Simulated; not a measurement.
Data:

```
CELL_PARAMETERS angstrom
      0.00000     2.32565     2.33728
      2.32565     0.00000     2.33728
      2.32565     2.32565     0.00000
ATOMIC_POSITIONS crystal
  Hf 0.00000 0.00000 0.00000
  C  0.50000 0.50000 0.50000
```

No spin polarisation.

Calculations: plane-wave PAW DFT at the PBE level (unnamed code 420 eV), no spin-orbit coupling. Settings: 21×21×21 k-points, 0.1 eV Fermi–Dirac smearing.

### Question
Predict the pressure and band gap.

### Answer
The pressure (mean of the normal stresses, compression positive) comes out as -1.1 GPa and the band gap is zero.

The cells carry an imposed strain or load. Stability against distortions was not tested. All final runs are without spin polarisation. The cell was made from HfC in the rock salt structure (space group Fm-3m, No. 225) by this change: uniaxial strain ε_zz = +0.50 %.
